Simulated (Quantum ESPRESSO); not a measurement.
Input and output of a self-consistent single point for TaAs (I4_1md, 4 atoms in the cell) (Quantum ESPRESSO)

Method: LDA (PZ), GBRV 1.5 ultrasoft (LDA) pseudopotentials (plane waves; Quantum ESPRESSO).

The input file:

```fortran
&CONTROL
   calculation = 'scf',
   prefix = 'run',
   outdir = './out',
   pseudo_dir = './',
   tprnfor = .true.,
   tstress = .true.,
/
&SYSTEM
   ibrav = 0,
   nat = 4,
   ntyp = 2,
   ecutwfc = 40,
   ecutrho = 320,
   occupations = 'smearing',
   smearing = 'fd',
   degauss = 0.0073499,
/
&ELECTRONS
   conv_thr = 1.0e-11,
/
ATOMIC_SPECIES
Ta   180.9479  ta_lda_v1.uspp.F.UPF
As    74.9216  as_lda_v1.uspp.F.UPF
ATOMIC_POSITIONS {crystal}
Ta    0.49997000    0.99997000    0.50000000
Ta    0.74997000    0.74997000    0.00000000
As    0.08263000    0.58263000    0.50000000
As    0.33263000    0.33263000    0.00000000
K_POINTS {automatic}
9 9 9  0 0 0
CELL_PARAMETERS {bohr}
  -3.17274056     3.17274056    10.81268785
   3.17274056    -3.17274056    10.81268785
   3.17274056     3.17274056   -10.81268785
```

Output (repeated stretches shortened):

```
     Message from routine setup:
     using ibrav=0 with symmetry is DISCOURAGED, use correct ibrav instead
     G-vector sticks info
     --------------------
     sticks:   dense  smooth     PW     G-vecs:    dense   smooth      PW
     Sum        2473    1233    407                42009    14871    2865

     bravais-lattice index     =            0
     lattice parameter (alat)  =      11.7067  a.u.
     unit-cell volume          =     435.3743 (a.u.)^3
     number of atoms/cell      =            4
     number of atomic types    =            2
     number of electrons       =        36.00
     number of Kohn-Sham states=           22
     kinetic-energy cutoff     =      40.0000  Ry
     charge density cutoff     =     320.0000  Ry
     scf convergence threshold =      1.0E-11
     mixing beta               =       0.7000
     number of iterations used =            8  plain     mixing
     Exchange-correlation= SLA  PZ   NOGX NOGC
                           (   1   1   0   0   0   0   0)

     crystal axes: (cart. coord. in units of alat)
               a(1) = (  -0.271019   0.271019   0.923633 )
               a(2) = (   0.271019  -0.271019   0.923633 )
               a(3) = (   0.271019   0.271019  -0.923633 )

     reciprocal axes: (cart. coord. in units 2 pi/alat)
               b(1) = (  0.000000  1.844887  0.541341 )
               b(2) = (  1.844887  0.000000  0.541341 )
               b(3) = (  1.844887  1.844887  0.000000 )

     ./ta_lda_v1.uspp.F.UPF
     Pseudo is Ultrasoft + core correction, Zval = 13.0
     Using radial grid of  921 points,  7 beta functions with:
     Q(r) pseudized with  6 coefficients,  rinner =    1.300   1.300   1.300
                                                       1.300   1.300   1.300
                                                       1.300

     ./as_lda_v1.uspp.F.UPF
     Pseudo is Ultrasoft + core correction, Zval =  5.0
     Using radial grid of  875 points,  6 beta functions with:
     Q(r) pseudized with  8 coefficients,  rinner =    1.300   1.300   1.300
                                                       1.300   1.300

     atomic species   valence    mass     pseudopotential
     Ta               13.00   180.94790     Ta( 1.00)
     As                5.00    74.92160     As( 1.00)

      8 Sym. Ops. (no inversion) found ( 4 have fractional translation)

   Cartesian axes

     site n.     atom                  positions (alat units)
         1        Ta     tau(   1) = (   0.2710192  -0.0000000   0.9235772  )
         2        Ta     tau(   2) = (   0.0000000   0.0000000   1.3853934  )
         3        As     tau(   3) = (   0.2710192   0.0000000   0.1526395  )
         4        As     tau(   4) = (   0.0000000   0.0000000   0.6144558  )

     number of k points=    75  Fermi-Dirac smearing, width (Ry)=  0.0073
                       cart. coord. in units 2pi/alat
        k(    1) = (   0.0000000   0.0000000   0.0000000), wk =   0.0027435
        k(    2) = (   0.2049875   0.2049875   0.0000000), wk =   0.0109739
        k(    3) = (   0.4099750   0.4099750   0.0000000), wk =   0.0109739
   [... 72 lines left out ...]

     Dense  grid:    42009 G-vectors     FFT dimensions: (  72,  72,  72)

     Smooth grid:    14871 G-vectors     FFT dimensions: (  48,  48,  48)

     Initial potential from superposition of free atoms

     starting charge      35.9978, renormalised to      36.0000

     negative rho (up, down):  1.858E-01 0.000E+00

     Self-consistent Calculation

     iteration #  1     ecut=    40.00 Ry     beta= 0.70
     Davidson diagonalization with overlap
     ethr =  1.00E-02,  avg # of iterations =  2.0

     Threshold (ethr) on eigenvalues was too large:
     Diagonalizing with lowered threshold

     Davidson diagonalization with overlap
     ethr =  1.64E-04,  avg # of iterations =  2.5

     negative rho (up, down):  1.913E-01 0.000E+00

     total energy              =    -363.60606958 Ry
     estimated scf accuracy    <       0.06332006 Ry

     iteration #  2     ecut=    40.00 Ry     beta= 0.70
     Davidson diagonalization with overlap
     ethr =  1.76E-04,  avg # of iterations =  2.6

     negative rho (up, down):  1.930E-01 0.000E+00

     total energy              =    -363.61767134 Ry
     estimated scf accuracy    <       0.02620121 Ry

     iteration #  3     ecut=    40.00 Ry     beta= 0.70
     Davidson diagonalization with overlap
     ethr =  7.28E-05,  avg # of iterations =  2.2

     negative rho (up, down):  1.942E-01 0.000E+00

     total energy              =    -363.62392698 Ry
     estimated scf accuracy    <       0.00052792 Ry

   [... 6 blocks of this kind left out ...]

     iteration # 10     ecut=    40.00 Ry     beta= 0.70
     Davidson diagonalization with overlap
     ethr =  8.57E-13,  avg # of iterations =  2.5

     negative rho (up, down):  1.945E-01 0.000E+00

     total energy              =    -363.62406070 Ry
     estimated scf accuracy    <          1.5E-11 Ry

     iteration # 11     ecut=    40.00 Ry     beta= 0.70
     Davidson diagonalization with overlap
     ethr =  1.00E-13,  avg # of iterations =  4.1

     negative rho (up, down):  1.945E-01 0.000E+00

     End of self-consistent calculation

          k = 0.0000 0.0000 0.0000 (  1857 PWs)   bands (ev):

   -51.9877 -51.9725 -18.6751 -18.5687 -18.5687 -18.3979 -18.3979 -18.3494
     1.6241   4.4097   8.8089  12.7633  13.5695  13.5729  13.5729  14.0021
    14.4733  14.4733  17.1492  17.9110  18.6758  19.5821

          k = 0.2050 0.2050 0.0000 (  1865 PWs)   bands (ev):

   -51.9856 -51.9714 -18.6635 -18.5952 -18.5866 -18.4245 -18.4174 -18.3485
     1.9868   4.5418   9.0273  12.1585  13.0612  13.0841  13.1875  14.0170
    14.7050  14.8536  16.6143  17.1461  18.9649  19.0560

   [... 73 blocks of this kind left out ...]

     the Fermi energy is    16.1131 ev

!    total energy              =    -363.62406071 Ry
     estimated scf accuracy    <          1.1E-12 Ry
     smearing contrib. (-TS)   =      -0.00169068 Ry
     internal energy E=F+TS    =    -363.62237003 Ry

     The total energy is F=E-TS. E is the sum of the following terms:
     one-electron contribution =     -39.65123729 Ry
     hartree contribution      =      38.26392796 Ry
     xc contribution           =    -146.99835691 Ry
     ewald contribution        =    -215.23670379 Ry

     convergence has been achieved in  11 iterations

     negative rho (up, down):  1.945E-01 0.000E+00

     Forces acting on atoms (cartesian axes, Ry/au):

     atom    1 type  1   force =     0.00000000    0.00000000    0.00216933
     atom    2 type  1   force =     0.00000000    0.00000000    0.00216933
     atom    3 type  2   force =     0.00000000    0.00000000   -0.00216933
     atom    4 type  2   force =    -0.00000000   -0.00000000   -0.00216933

     Total force =     0.004339     Total SCF correction =     0.000000

     negative rho (up, down):  1.945E-01 0.000E+00
          total   stress  (Ry/bohr**3)                   (kbar)     P=       77.57
   0.00058288   0.00000000  -0.00000000           85.74        0.00       -0.00
   0.00000000   0.00058288  -0.00000000            0.00       85.74       -0.00
  -0.00000000  -0.00000000   0.00041609           -0.00       -0.00       61.21

   JOB DONE.
```

The run converged in 11 iterations.

The starting cell comes from a database of computed structures (which also holds hypothetical and non-ambient phases and stackings), without a prior relaxation at this level. Its lattice was rescaled by a random factor within 2.5 % of one. Spin polarisation is off. With a pressure of about 8 GPa the cell is away from its equilibrium volume at this level.

Cost on one core of a shared machine: roughly 5 min.
